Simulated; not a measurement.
Antifluorite Na2O was calculated with r²SCAN (plane waves, PAW).

Run with plane-wave cutoff 560 eV, 10×10×10 k mesh, Fermi–Dirac smearing 0.01 eV, scalar-relativistic PAW data made under PBE.

Computed at the level's own relaxed cell.

**Question.** Give the computed smallest direct gap on the k points sampled, equilibrium volume per atom, lattice constant a and bulk modulus B0.

**Answer.** 
- smallest direct gap on the k points sampled: 2.63 eV
- equilibrium volume per atom: 13.85 Å³/atom
- lattice constant a: 5.497 Å
- bulk modulus B0: 52.5 GPa

Measured, for comparison: equilibrium volume per atom 14.25 Å³/atom, lattice constant a 5.55 Å (room temperature, not corrected to a static lattice; as tabulated in Shukla et al. (1998), arXiv:cond-mat/9803380). Computed (rounded) less measured: equilibrium volume per atom -2.8 %, lattice constant a -1.0 %. A static lattice is as a rule a little smaller and stiffer than an uncorrected measurement, which can account for part of this.

It cost about 40 core-seconds (a rough figure) of CPU time.
